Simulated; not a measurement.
Defect migration in ZrC (Fm-3m): Zr vacancy, neutral cell. The step: a nearby Zr atom hops onto the vacant site; the atom moves 3.28 Å along (0.00, -0.49, -0.49) of the unit cell; the moving atom starts with neighbours 4 C at 2.34, 2 C at 2.37 Å and ends with 4 C at 2.34, 2 C at 2.37 Å. DFT values are from the program (plane-wave PAW, 420 eV unless said) in a cell of 64 host sites, spin-restricted, static, with no finite-size correction. Forms of the defect that were not tried may lie lower. The start lies 0.58 eV above the lowest site run (PBE). For the PBE band: the saddle point's order was not checked, and it lies on a symmetry element of the cell, where a band can be held.

| Level | Forward barrier (eV) | Cost of the band or of the saddle's single point |
|---|---|---|
| CHGNet universal potential (has no charge state), its own band | 3.83 | - |
| PBE, a 2×2×2 k-point mesh shifted by half a step, band relaxed | 5.31 | roughly 60 core-minutes |
| PBE, a 3×3×3 k-point mesh shifted by half a step, same geometries | 5.31 | very roughly 5 core-minutes |
| r2SCAN at 500 eV, a 2×2×2 k-point mesh shifted by half a step, same geometries | [?] | very roughly 6 core-minutes |

Question: What belongs in the gaps?

Answer: 
- r2SCAN at 500 eV, a 2×2×2 k-point mesh shifted by half a step, same geometries, Forward barrier (eV): 5.47

The program is an electronic-structure code.
